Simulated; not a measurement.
The parent structure is BeS in the zinc blende structure (space group F-43m, No. 216; a = 4.876 Å). Axes: x, y, z lie along the cube axes.

Level of theory: DFT with PBE, PAW potentials and a 420 eV plane-wave cutoff, scalar-relativistic without spin-orbit coupling.

Strains are applied to the cell and any free atomic positions relax.

One change was made to it. Results:

| quantity | base | after |
|---|---|---|
| band gap | 3.15 eV | 3.13 eV |
| valence-band top at Γ (three highest levels, from the VBM) | 0.00, 0.00, 0.00 eV | 0.00, 0.00, -0.03 eV |
| electron mass | 0.84 mₑ along k, 0.29 mₑ across (at X) | 0.84 mₑ along k, 0.29 mₑ across (at X) |
| smallest direct gap | 5.61 eV | 5.59 eV |

### Question
Name the change that was made.
(A) uniaxial strain ε_zz = +0.50 %
(B) uniaxial strain ε_zz = +3.00 %
(C) uniaxial strain ε_zz = −3.00 %

### Answer
A, uniaxial strain ε_zz = +0.50 %. For comparison, the band gap in the other runs: uniaxial strain ε_zz = −3.00 % gives 2.82 eV; uniaxial strain ε_zz = +3.00 % gives 3.08 eV.

Effective masses come from finite differences of ±0.01 Å⁻¹. Along k means along the line from Γ to the band edge. No phonon test of stability was made.
